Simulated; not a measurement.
Convergence test for the (001) slab of Li2Se (cut from a parent of space group no. 225; 6 atoms in the cell)

```yaml
crystal:
  lattice:
    - [4.27358, 0.00000, 0.00000]
    - [-4.27358, 4.27358, 0.00000]
    - [0.00000, 0.00000, 18.46410]
  atoms:
    - { symbol: Li, position: [0.50000, 0.50000, 0.54030] }
    - { symbol: Li, position: [0.50000, 0.00000, 0.54030] }
    - { symbol: Li, position: [0.50000, 0.00000, 0.37911] }
    - { symbol: Li, position: [0.50000, 0.50000, 0.37911] }
    - { symbol: Se, position: [0.00000, 0.00000, 0.62089] }
    - { symbol: Se, position: [0.00000, 0.50000, 0.45971] }
```

Method of the run: PBEsol, default PAW files made with PBE (plane waves).

The starting cell comes from a database of computed structures (which also holds hypothetical and non-ambient phases and stackings), without a prior relaxation at this level. The slab is cut from that crystal, and its faces are unrelaxed. Its lattice was rescaled in the plane by a random factor within 2.5 % of one. Spin polarisation is off, though cut faces can carry moments; the slab shows no gap. In the base run, forces exceed 1 eV/Å.

Held fixed: kpoints.mp_grid.grid = 11 11 1; hamiltonian.xc = pbesol; hamiltonian.pseudopotentials = {kind: paw} (the program's default PAW files); scf.occupations.method = gaussian; scf.occupations.width = 0.272 eV; efield.axis = 3; efield.dipole_correction = true.

ΔF is the free energy per atom less that of the last row (28.0).

```tsv
vacuum between outermost atoms (Å)	ΔF (meV/atom)	largest force (eV/Å)	plane waves
8.0	1.33	1.272	4409
10.0	0.23	1.275	5105
12.0	0.04	1.276	5839
14.0	0.01	1.277	6581
15.0	0.00	1.277	6937
18.0	0.00	1.277	7979
22.0	0.01	1.277	9409
28.0	0.00	1.277	11533
```

Energy within 1 meV/atom of the last row: from vacuum between outermost atoms (Å) = 10.0 on; the one before it is off by 1.3 meV/atom.

Largest force within 0.01 eV/Å of the last row: from vacuum between outermost atoms (Å) = 8.0 on, the coarsest one. The value it settles on is 1.277 eV/Å at this level of theory and with the other settings as held.

Left out of this page: 4 runs of the series unsound by tests on forces, stress, charge or solver warnings.

Keys are those of the program.
